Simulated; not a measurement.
Ni on the Mg site (Ni_Mg) (rock-salt MgO host)

Method: PBE, PAW (plane waves to 420 eV). A 2×2×2 supercell of 64 sites was used; the energies come from a 2×2×2 shifted sampling of its zone. Site at the start: the Mg site. Energies of charged states are corrected for periodic images (point charge plus alignment at distant sites). Dielectric constants: PBE linear response of the host. Host gap at this level: 4.46 eV. These values are not converged in cell size to better than tenths of an eV. The semilocal functional narrows the gap, so deep levels can fall outside it. Spin–orbit coupling is left out, and no Hubbard U is applied to the open shells. Each state is the lowest found from its start.

Formation energies E_f are given with the Fermi level at the valence-band maximum. Chemical conditions: O-rich (Δμ(Mg) = -5.37 eV, Δμ(Ni) = -0.99 eV, bounded by NiO (Fm-3m); only phases computed here count, gases as isolated molecules at 0 K). Reference phases: Mg: hcp Mg, Ni: fcc Ni, ferromagnetic.

| charge | moment (μB) | point group | largest move off a lattice site (Å) | image correction with alignment (eV) | E_f, O-rich (eV) | above the lowest spin state (eV) |
|---|---|---|---|---|---|---|
| +1 | 1.0 | D4h | 0.14 | 0.29 | -1.07 | 0.00 |
| +1 | 1.0 | D4h | 0.14 | 0.29 | -1.07 | 0.00 |
| 0 | 2.0 | Oh | 0.01 | 0.00 | -0.26 | 0.00 |
| 0† | not spin-polarised | – | 0.01 | 0.00 | 0.84 | 1.10 |
| −1† | 1.0 | – | 0.13 | 0.08 | – | 0.00 |

† Not used for levels. Charge −1: carriers not clearly localised in this cell. Charge 0 without spin polarisation: a constrained reference for the cost of removing the moment, not the energy of a true singlet state.

Point groups are those of the whole cell at tolerances of 0.03 and 0.1 Å ("near" where only the looser one holds); none is given for unsettled states.

Starting moments that weren't kept: charge +1 began with 3 μB and ended with 1.0.

Transition levels above the valence-band maximum: ε(+1/0) = 0.81 eV. With a charge missing or unsettled, these needn't be thermodynamic levels.

All states together cost around 2.7 core-hours (rough).
